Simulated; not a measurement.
BeNi: 4 layers

Take BeNi in the CsCl type structure (space group Pm-3m, No. 221; a = 2.5832 Å; non-magnetic; a cell from a computed database, its experimental status unchecked) as the base. Axes: x, y, z lie along the cube axes.

It is then changed as follows: a free-standing slab of 4 layers (8 atoms, 2 a layer) is cut normal to [110], with 15 Å of vacuum and the in-plane cell held at bulk.

All numbers come from PBEsol, PAW, 420 eV (no spin-orbit coupling). Γ-centred 18×13×1 mesh, Fermi–Dirac width 0.05 eV, for the changed cell.

The layer's space group (with vacuum) is Pmma (No. 51) and the shortest interatomic distance drops by 0.043 Å to 2.194 Å. The band gap stays zero and the excess energy per area of both faces (slab less bulk energy over the cell's area: twice a surface energy) is 5.3 J/m² (uncertain by up to 0.1 J/m²). The thickness between the outermost nuclei amounts to 5.60 Å and the change of the spacing d12 from its bulk value of 1.827 Å comes out as -0.2 %.

Final structure:

```yaml
crystal:
  lattice:
    - [2.58322, 0.00000, 0.00000]
    - [0.00000, 3.65323, 0.00000]
    - [0.00000, 0.00000, 20.47984]
  atoms:
    - { symbol: Be, position: [0.00000, 0.25000, 0.36339] }
    - { symbol: Ni, position: [0.50000, 0.75000, 0.36989] }
    - { symbol: Be, position: [0.00000, 0.75000, 0.45652] }
    - { symbol: Ni, position: [0.50000, 0.25000, 0.45486] }
    - { symbol: Be, position: [0.00000, 0.25000, 0.54348] }
    - { symbol: Ni, position: [0.50000, 0.75000, 0.54514] }
    - { symbol: Be, position: [0.00000, 0.75000, 0.63661] }
    - { symbol: Ni, position: [0.50000, 0.25000, 0.63011] }
```

Slab and bulk use different k-meshes, which limits the precision of the excess energy. Whether these cells are dynamically stable was not tested. Seeded moments were not kept for the base. All final runs are without spin polarisation.
